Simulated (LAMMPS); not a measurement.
Segregation of Au to boundaries in Cu (fcc) at 0 K.

Computed with classical force field (static), pair style eam, the elements' _u3.eam files (universal-3 set of Foiles, Baskes and Daw); code LAMMPS.

```
boundary                         strongest binding  binding sites  boundary energy
-------------------------------  -----------------  -------------  ---------------
Σ11 symmetric tilt [1-10] (332)           -0.35 eV           40 %       0.693 J/m²
Σ17 symmetric tilt [001] (410)            -0.63 eV           40 %       0.899 J/m²
Σ17 symmetric tilt [1-10] (223)           -0.22 eV           33 %       0.583 J/m²
Σ21 symmetric tilt [111] (4-51)           -0.45 eV           47 %       0.751 J/m²
Σ27 symmetric tilt [1-10] (552)           -0.25 eV           73 %       0.828 J/m²
Σ3 symmetric tilt [1-10] (112)            -0.19 eV           53 %       0.558 J/m²
Σ37 symmetric tilt [001] (610)            -0.66 eV           50 %       0.814 J/m²
Σ39 symmetric tilt [111] (5-72)           -0.49 eV           70 %       0.867 J/m²
Σ51 symmetric tilt [1-10] (772)           -0.35 eV           47 %       0.810 J/m²
Σ65 symmetric tilt [001] (810)            -0.67 eV           47 %       0.731 J/m²
Σ89 symmetric tilt [001] (850)            -0.49 eV           53 %       0.822 J/m²
```

Caution (row Σ27 symmetric tilt [1-10] (552)): the lowest energy was reached by under three starts, so a lower structure may have been missed.
